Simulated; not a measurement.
Step 3 of the relaxation of O vacancy + Sc on the Zr site + Sc on the Zr site in monoclinic ZrO2, charge −1: positions (Å) and forces (eV/Å). Computed with PBE, PAW (plane waves to 420 eV). 2×2×2 shifted k-points, spin-polarised from a moment of 1 μB. The relaxation began from the geometry relaxed at the charge before, with small random moves.

```
95
Lattice="10.3787 0.0000 -0.0063 0.0000 10.4835 0.0000 -1.8006 0.0000 10.6059" Properties=species:S:1:pos:R:3:forces:R:3 pbc="T T T"
Zr     1.2383     0.2516     1.1298    0.0830   -0.2872   -0.3075
Sc     0.8700     2.4567     3.7294    0.1369    0.2151   -0.0988
Zr     3.4951     2.8323     1.5389   -0.3704   -0.0120   -0.0263
Zr     3.0558     5.0142     4.2071   -0.4238    0.0014   -0.1507
O     -0.0243     1.5869     1.9698   -0.2987    0.2387    0.3240
O      1.4794     3.9449     5.1828   -0.0013   -0.1467    0.1568
O      1.8974     3.9592     2.5410    0.2535    0.1259   -0.2398
O      2.4346     1.2814     2.7341   -0.0192    0.0029    0.0577
O      2.8255     1.3374     0.1032    0.0903    0.1378    0.1346
O      4.2707     3.5436     3.4371    0.0525   -0.0181    0.0115
O      4.7200     4.3328     0.7941    0.0381    0.0065   -0.0161
Sc     0.3695     0.1647     6.4398   -0.1599    0.0279    0.3496
Zr    -0.0917     2.3871     9.0374   -0.1413   -0.3925    0.1160
Zr     2.5463     2.8304     6.7927   -0.2575   -0.1940    0.0529
Zr     2.1646     4.9942     9.4930   -0.3852    0.2588   -0.0207
O     -1.3526     0.9521     9.8517    0.0090    0.0515   -0.0912
O     -0.8864     1.7067     7.1572    0.0561   -0.0515   -0.3482
O      0.5652     3.8867    10.4685    0.1309    0.0908    0.1111
O      0.9969     3.9582     7.8150    0.1096    0.0219   -0.0222
O      1.4936     1.2787     8.0851    0.1909    0.1356   -0.0593
O      1.8184     1.3473     5.3566   -0.1525   -0.0475    0.0670
O      3.3474     3.5205     8.7390    0.0112    0.0491   -0.0874
O      3.8292     4.3172     6.0992    0.0404   -0.0553    0.0683
Zr     1.2465     5.4670     1.1184   -0.0642    0.0590   -0.0216
Zr     0.8046     7.6476     3.7741    0.0608   -0.1830   -0.1840
Zr     3.5040     8.1030     1.5440   -0.2823    0.1524   -0.0767
Zr     2.9978    10.2833     4.1895    0.0267    0.0220   -0.1873
O     -0.4205     6.1684     4.5009   -0.1472   -0.0593    0.0311
O      0.0165     6.9429     1.8640    0.0311   -0.1275   -0.0079
O      1.4750     9.1033     5.1763   -0.0837    0.2527   -0.0526
O      1.9029     9.2257     2.5213    0.0365   -0.1421    0.1452
O      2.3786     6.5273     2.7795    0.0044   -0.0586    0.0825
O      2.8219     6.5893     0.1303    0.1130   -0.0373    0.0485
O      4.2518     8.7837     3.4462    0.0990   -0.0751    0.0156
O      4.7183     9.5843     0.7881    0.1133   -0.0478    0.0585
Zr     0.3464     5.4672     6.4127    0.1812    0.2563    0.0436
Zr    -0.0938     7.6417     9.0665   -0.1016    0.1726    0.0248
Zr     2.6048     8.1004     6.8348   -0.3427    0.0502    0.0762
Zr     2.1563    10.2622     9.4808   -0.4687   -0.0269   -0.0772
O     -1.3336     6.1566     9.8180   -0.0594   -0.0706    0.0305
O     -0.8710     6.9778     7.1583    0.1334   -0.1712   -0.0434
O      0.5593     9.1419    10.4913    0.1696   -0.0848   -0.1290
O      1.0291     9.1987     7.8474    0.1455   -0.1658   -0.0013
O      1.4786     6.5046     8.0867    0.0600   -0.0772    0.0154
O      1.9379     6.5922     5.4363    0.0226   -0.0222    0.0030
O      3.3822     8.7821     8.7354    0.1477   -0.0529    0.0779
O      3.8035     9.5884     6.0877    0.0575    0.0131    0.0814
Zr     6.4323     0.2446     1.1087    0.0535   -0.2505   -0.1899
Zr     5.9676     2.4054     3.7662   -0.0611   -0.1259    0.0496
Zr     8.7134     2.8112     1.6052    0.1523    0.1441   -0.5056
Zr     8.2561     4.9854     4.1874   -0.0080    0.3227   -0.0405
O      4.7470     0.9163     4.5046   -0.0535    0.1025   -0.0236
O      5.2207     1.7225     1.8476   -0.0335    0.0581   -0.0165
O      6.6412     3.9054     5.1643    0.1517   -0.0529    0.0177
O      7.1039     3.9454     2.5091   -0.0080    0.0173    0.1322
O      7.5308     1.2560     2.7883    0.2999   -0.0110    0.1281
O      8.0274     1.3480     0.1286   -0.1191    0.0702    0.1897
O      9.4422     3.4937     3.4967   -0.0184   -0.2144    0.0511
O      9.9310     4.2775     0.8098   -0.1195    0.0211   -0.0131
Zr     5.4966     0.2489     6.4150    0.2781   -0.1912   -0.0049
Zr     5.0604     2.4201     9.0529    0.3588   -0.2334    0.1795
Zr     7.8316     2.8215     6.8284   -0.0448    0.0184    0.3594
Zr     7.3341     4.9915     9.4916    0.1579    0.1231    0.0967
O      3.8744     0.9097     9.8106    0.0404    0.1099   -0.0691
O      4.2822     1.7086     7.1446   -0.0744    0.1256    0.0068
O      5.7466     3.9051    10.4729   -0.0522   -0.0485    0.0609
O      6.1980     3.9728     7.8387    0.0572   -0.1054   -0.1673
O      6.6453     1.2897     8.0785   -0.0603    0.0540   -0.1140
O      7.0932     1.3433     5.4180    0.2263    0.0779   -0.0165
O      8.5636     3.5249     8.7574   -0.1509    0.0914   -0.2075
O      8.9977     4.3797     6.1198   -0.2232   -0.2385   -0.0724
Zr     6.4343     5.4574     1.1089    0.2277    0.0648   -0.0347
Zr     5.9651     7.6080     3.7511    0.0073    0.3087    0.1582
Zr     8.6926     8.0899     1.5266    0.1905    0.1475   -0.3035
Zr     8.1767    10.2160     4.1786   -0.1218   -0.3869    0.1935
O      4.7534     6.1610     4.5222    0.0381   -0.0534    0.0037
O      5.2024     6.9492     1.8649    0.0796   -0.1448   -0.1188
O      6.6406     9.1459     5.1547   -0.1491   -0.1292   -0.0954
O      7.0871     9.1820     2.5054    0.0685    0.0783    0.0384
O      7.5632     6.4965     2.7675   -0.0058   -0.0285    0.1134
O      8.0226     6.5892     0.1211   -0.0890   -0.0642    0.0747
O      9.5029     8.8392     3.3797   -0.2340    0.3302    0.4010
O      9.9353     9.5281     0.7358   -0.1294   -0.0380    0.1232
Zr     5.5429     5.4586     6.4221    0.1124    0.1725    0.0451
Zr     5.0773     7.6323     9.0564    0.2964    0.0911    0.0753
Zr     7.8020     8.1066     6.8292    0.1117    0.2539   -0.0284
Zr     7.3313    10.2642     9.4762    0.2877   -0.0317    0.1601
O      3.8674     6.1550     9.8139   -0.1022   -0.0717   -0.0124
O      4.3219     6.9553     7.1561    0.0160   -0.0750   -0.0070
O      5.7622     9.1460    10.4685   -0.1371   -0.0771   -0.0334
O      6.2111     9.2153     7.8166   -0.1372    0.0258   -0.0763
O      6.6756     6.5143     8.0906   -0.0590   -0.0296   -0.0592
O      7.1154     6.6021     5.4309   -0.0665   -0.1132   -0.0758
O      8.5861     8.8204     8.7051   -0.0225   -0.0976    0.0826
O      8.9881     9.5914     6.0428    0.2230    0.2684   -0.3905
```

The cell's energy here lies 0.14 eV above the relaxed end, reached after 7 steps.
